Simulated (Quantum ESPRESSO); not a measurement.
Quantum ESPRESSO 7.5, DFT, PBE, plane waves, SSSP 1.1.2 efficiency PBE: hcp Ti, 2 atoms. Basis and mesh were picked for this test and aren't claimed converged.

cell: 2.95, 2.95, 4.68 Å; 90, 90, 120°
task: scf
k mesh: 18×18×10
ecutwfc: 45 Ry
ecutrho: 360 Ry
occupations: smearing
smearing: mv
degauss: 0.02 Ry
conv_thr: 2e-09 Ry
tprnfor: true
tstress: false
diagonalization: david (default)
mixing_mode: plain (default)
mixing_beta: 0.7 (default)
mixing_ndim: 8 (default)
k-points computed: 222
bands: 16
electrons: 24
G-vectors of the density: 27449
FFT grid: 36×36×54
symmetry operations: 24

It runs on a single node (Intel Xeon 6 (Granite Rapids), 96 cores on 1 socket, 2 hardware threads a core, 3 L3 cache groups, 3 NUMA nodes).

Wall times, medians of two to five repeats, each run alone on the node (launch to exit). Unless noted, each process is bound to its own block of adjacent cores. The times hold for this build (conda-forge: Open MPI 5.0, OpenMP, OpenBLAS 0.3.34 (pthreads), FFTW, ScaLAPACK, ELPA). Scratch files lie in a memory file system.

Measured so far:

| cores | layout | wall time |
|---|---|---|
| 1 | 1 rank, -nk 1 | 33 s |
| 2 | 2 ranks, -nk 2 | 18 s |
| 4 | 4 ranks, -nk 4 | 9.7 s |
| 8 | 8 ranks, -nk 8 | 5.8 s |

**Question.** Still to be tried: 16 ranks, -nk 16; 24 ranks, -nk 24; 32 ranks, -nk 32; 48 ranks, -nk 48; 64 ranks, -nk 64; 96 ranks, -nk 48. Up to how many cores does parallel efficiency stay at 50 % or above, and where is the shortest time?

**Answer.** Efficiency, counted from 1 core, stays above one half up to 16 cores and is 43 % at 24. The shortest time, 2.0 s, comes at 96 cores. The share that grows most is that of start and exit outside the program's clock: from 1.8 % of the time on 1 core to 40 % on 96. The largest part on 96 cores, start and exit outside the program's clock, takes 0.58 s on 1 and 0.80 s there.

| cores | layout | wall time | speed-up over 1 | efficiency | core-seconds |
|---|---|---|---|---|---|
| 1 | 1 rank, -nk 1 | 33 s | 1.0× | 100 % | 33 |
| 2 | 2 ranks, -nk 2 | 18 s | 1.9× | 93 % | 35 |
| 4 | 4 ranks, -nk 4 | 9.7 s | 3.4× | 84 % | 39 |
| 8 | 8 ranks, -nk 8 | 5.8 s | 5.7× | 71 % | 46 |
| 16 | 16 ranks, -nk 16 | 3.7 s | 8.8× | 55 % | 60 |
| 24 | 24 ranks, -nk 24 | 3.2 s | 10× | 43 % | 76 |
| 32 | 32 ranks, -nk 32 | 2.8 s | 12× | 37 % | 90 |
| 48 | 48 ranks, -nk 48 | 2.5 s | 13× | 27 % | 120 |
| 64 | 64 ranks, -nk 64 | 2.4 s | 14× | 21 % | 150 |
| 96 | 96 ranks, -nk 48 | 2.0 s | 16× | 17 % | 190 |
